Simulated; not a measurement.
ZrIr$_{3}$ (I4/mmm), PBEsol, DFPT electron-phonon coupling, linearised Boltzmann equation run with an electronic-structure code. Phonon-limited resistivity 21.1 μΩ·cm at 300 K, 28.4 μΩ·cm at 400 K, current-weighted mean free path 5.1 nm.

Problem. Estimate the resistivity of a 20 nm square wire with diffuse walls from ρ ≈ ρ₀(1 + 3ℓ/4d).

Solution. 1 + 0.75 × 5.1/20 = 1.19, so ρ ≈ 25.1 μΩ·cm and a line 1 μm long has 628 Ω. The formula is the free-electron limit for d well above ℓ; grain boundaries add to it.

Problem. What temperature coefficient of resistance follows, and how does it compare with 1/T?

Solution. (ρ₄₀₀ − ρ₃₀₀)/(100 K × ρ₃₀₀) = 3.46×10⁻³ K⁻¹, against 1/T = 3.33×10⁻³ K⁻¹ for a resistivity proportional to T. It lies higher because phonons are still being populated at 300 K; impurities would add a constant and lower it.

Problem. What is the classical skin depth at 10 GHz (nonmagnetic, μ₀ = 1.257×10⁻⁶ H/m)?

Solution. δ = √(ρ/(π f μ₀)) = 2310 nm.

A metal at this level (no band gap). Only scattering by harmonic phonons is included (no impurities, grain boundaries, electron-electron scattering or thermal expansion). Spin-orbit coupling is left out, which matters with elements this heavy. Halving the electron mesh (20x20x20) moves the resistivity by up to 10 % at 300 K, the mean free path by up to 4 %. Smearing 0.20 eV; phonons on a 5x5x5 q mesh, which this run doesn't test.

Computed structure with no diffraction record at hand here (it may be known, metastable or hypothetical): ZrIr3 (I4/mmm).
